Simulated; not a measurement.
```
CELL_PARAMETERS angstrom
     -0.01467    -4.12002    -4.12256
     -0.01467    -4.12002     4.12256
     -8.24014    -0.02934     0.00000
ATOMIC_POSITIONS crystal
  Zn 0.99957 0.50043 0.75000
  Zn 0.49907 0.00093 0.25000
  Zn 0.50076 0.49893 0.99624
  Zn 0.00107 0.99924 0.50376
  Al 0.74931 0.50325 0.37688
  Al 0.25059 0.99687 0.87322
  Ga 0.99697 0.24969 0.12331
  Al 0.50305 0.75042 0.62690
  Al 0.99675 0.75069 0.12312
  Al 0.50313 0.24941 0.62678
  Ga 0.25031 0.50303 0.37669
  Al 0.74958 0.99695 0.87310
  O  0.77096 0.50826 0.14129
  O  0.28139 0.99921 0.63912
  O  0.28488 0.50028 0.61934
  O  0.77174 0.99193 0.10636
  O  0.50079 0.21861 0.86088
  O  0.99174 0.72904 0.35871
  O  0.99972 0.21512 0.88066
  O  0.50807 0.72826 0.39364
  O  0.22135 0.50834 0.13335
  O  0.72190 0.99939 0.64067
  O  0.72263 0.50073 0.61176
  O  0.22494 0.99185 0.10807
  O  0.50061 0.77810 0.85933
  O  0.99166 0.27865 0.36665
  O  0.99927 0.77737 0.88824
  O  0.50815 0.27506 0.39193
```

Values marked by level come from PBE (plane waves to 420 eV, PAW); HSE06 (plane waves to 420 eV, PAW). Geometries and values that name no level are of the first. Spin–orbit coupling is left out; PBE gaps are too small against experiment. Its k-point mesh 4×4×3, Fermi–Dirac width 0.01 eV. HSE06 ran on meshes of its own (3×3×2); its edges and gaps are taken over the mesh and over extra points off it, mostly where PBE has its edges.

### Question
Give the composition and order of this alloy cell, and its volume, bond lengths and gap.

### Answer
A 28-atom cell of Zn(Ga,Al)2O4 started in the spinel structure, site fractions Ga 0.250, Al 0.750, short-range order -0.11 in the first shell of the mixed sites (0 is random, a negative value favours unlike neighbours), space group C2 at the end.
| Item | Result |
|---|---|
| volume per atom | 10.00 Å³ |
| Al–O bonds | 1.938 Å on average, from 1.923 to 1.950 (36) |
| O–Zn bonds | 1.980 Å on average, from 1.975 to 1.986 (16) |
| Ga–O bonds | 2.007 Å on average, from 1.997 to 2.013 (12) |
| PBE gap over the mesh and listed points off it | 3.40 eV |
| HSE06 gap (3×3×2 mesh) | 5.19 eV |
